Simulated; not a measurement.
Consider a (001) superlattice of 6 double layers of BeTe and 6 of HgS (both in the zinc blende type), in-plane lattice that of BeTe; the cell holds Be6Te6Hg6S6; its two interfaces are unlike, and offsets are their mean (HgS held in this type, which need not be the stable form). Offsets are the edge of HgS less that of BeTe.

Methods: PBE (plane waves to 420 eV, PAW); HSE06 (plane waves to 420 eV, PAW); HSE06 with spin-orbit coupling (plane waves to 420 eV, PAW). Geometries and values that name no level are of the first. Values not marked SOC have no spin–orbit coupling. Its k-point mesh 8×8×1, Fermi–Dirac width 0.01 eV. HSE06 ran on meshes of its own (4×4×1, 5×5×4, 5×5×3, 4×4×3); its edges and gaps are taken over the mesh and over extra points off it, mostly where PBE has its edges.

Problem. Predict its period, gap and band alignment.

Solution. The period is 36.33 Å. The in-plane lattice vector comes out as 4.005 Å. The strain of bulk HgS held on this lattice, in plane and along the normal is -5.47 %, then +7.70 % and the PBE gap of the superlattice over the mesh and listed points off it is under 0.05 eV. The HSE06 gap of the superlattice over the mesh and listed points off it is under 0.05 eV, the HSE06+SOC gap of the superlattice over the mesh and listed points off it is 0.17 eV (an upper bound, since the bands can come closer or cross between these points) and the valence offset with the HSE06 line-up comes out as -0.33 eV. The conduction offset with the HSE06 line-up comes out as -2.84 eV and the valence offset (HSE06+SOC) is -0.44 eV. The conduction offset (HSE06+SOC) is -2.65 eV and the alignment (HSE06+SOC) is type III (broken gap). This type is that of the bulk edges, without the confinement in the thin layers, which can open a gap.
